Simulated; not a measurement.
```
CELL_PARAMETERS angstrom
      0.00000     6.58016     6.58016
      6.58016     0.00000     6.58016
      6.58016     6.58016     0.00000
ATOMIC_POSITIONS crystal
  In 0.00461 0.00461 0.98616
  In 0.00461 0.00461 0.50461
  In 0.00102 0.49966 0.99966
  In 0.00461 0.48616 0.50461
  In 0.49966 0.00102 0.99966
  In 0.48616 0.00461 0.50461
  In 0.49966 0.49966 0.99966
  In 0.49966 0.49966 0.50102
  Sb 0.12438 0.12438 0.12562
  As 0.12500 0.12500 0.62500
  Sb 0.12438 0.62562 0.12562
  Sb 0.12438 0.62562 0.62438
  Sb 0.62562 0.12438 0.12562
  Sb 0.62562 0.12438 0.62438
  Sb 0.62500 0.62500 0.12500
  Sb 0.62562 0.62562 0.62438
```

The mixing enthalpy is taken against the end members in the zinc blende type, relaxed in the same cell and mesh.

All values below come from PBE (plane waves to 420 eV, PAW). Spin–orbit coupling is left out; with elements this heavy it can move edges by tenths of an eV. Its k-point mesh 4×4×4, Fermi–Dirac width 0.01 eV.

### Question
Give the composition and order of this alloy cell, and its volume, bond lengths, mixing enthalpy and gap.

### Answer
A 16-atom cell of In(As,Sb) started in the zinc blende structure, site fractions As 0.125, Sb 0.875, short-range order -0.14 in the first shell of the mixed sites (0 is random, a negative value favours unlike neighbours), space group F-43m at the end, an ordered arrangement that its symmetry holds.
- volume per atom = 35.61 Å³
- In–Sb bonds = 2.865 Å on average, from 2.851 to 2.882 (28)
- As–In bonds = 2.744 Å on average, from 2.744 to 2.744 (4)
- mixing enthalpy per site of the mixed sublattice = 19 meV
- departure of the mean lattice parameter from Vegard's line = under 0.15 %, inside the noise of the relaxations
- PBE gap over the mesh and listed points off it = closed or nearly so
